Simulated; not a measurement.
Start from PbTe in the rock salt structure (space group Fm-3m, No. 225; a = 6.5695 Å). Axes: x, y, z lie along the cube axes.

All numbers come from PBE/PAW, no spin-orbit coupling.

Strains are applied to the cell and any free atomic positions relax; under biaxial strain the out-of-plane vector relaxes too.

One change was made to it. Results:

```tsv
quantity	base	after
smallest direct gap	0.83 eV	0.80 eV
band gap	0.83 eV	0.71 eV
```

Q: Which change produced these results?
A. biaxial strain −0.83 %, plane normal [111], relaxed out of plane
B. biaxial strain +2.50 %, plane normal [111], relaxed out of plane
C. biaxial strain −2.50 %, plane normal [111], relaxed out of plane
D. biaxial strain −0.42 %, plane normal [111], relaxed out of plane

A: A, biaxial strain −0.83 %, plane normal [111], relaxed out of plane. For comparison, the band gap in the other runs: biaxial strain −2.50 %, plane normal [111], relaxed out of plane gives 0.42 eV; biaxial strain −0.42 %, plane normal [111], relaxed out of plane gives 0.77 eV; biaxial strain +2.50 %, plane normal [111], relaxed out of plane gives 0.58 eV.

With Pb and Te present, leaving out spin-orbit coupling can change the band edges. Whether these cells are dynamically stable was not tested.
